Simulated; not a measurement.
The parent structure is HfO$_{2}$ (space group P4_2/nmc, No. 137; a = 3.6048 Å, c = 5.2650 Å). Axes: x, y, z lie along a, b, c of the conventional cell.

One thing is altered: the cell is stretched by 0.61 % along y with no lateral relaxation; the atoms relax in the strained cell.

Levels (PAW, earlier PAW set): PBE (420 eV, without spin-orbit coupling); PBE+SOC (600 eV, with spin-orbit coupling).

The geometry is relaxed with PBE.

| Property | Value |
|---|---|
| PBE gap character | indirect, Z → Γ |
| PBE lowest conduction level above the VBM at special points | Γ 4.65 eV; Y 4.99 eV; X 5.03 eV; T 5.11 eV |
| PBE width of the top valence band | 0.93 eV |

### Question
How does going to PBE+SOC change the gap character, lowest conduction level above the VBM at special points and width of the top valence band?

### Answer
The gap character stays indirect, Z → Γ; the lowest conduction level above the VBM at special points goes from Γ 4.65 eV; Y 4.99 eV; X 5.03 eV; T 5.11 eV to Γ 4.65 eV; Y 4.97 eV; X 5.01 eV; T 5.07 eV; the width of the top valence band falls by 0.04 eV (0.93 eV → 0.89 eV).

Single points use the geometry relaxed with PBE. The spin-orbit shifts are approximate. Spin-orbit coupling, missing from the scalar runs, can matter with Hf. Whether these cells are dynamically stable was not tested. This is not the structure that HfO2 has at room temperature and ambient pressure. k-point labels follow each cell's own Brillouin zone.
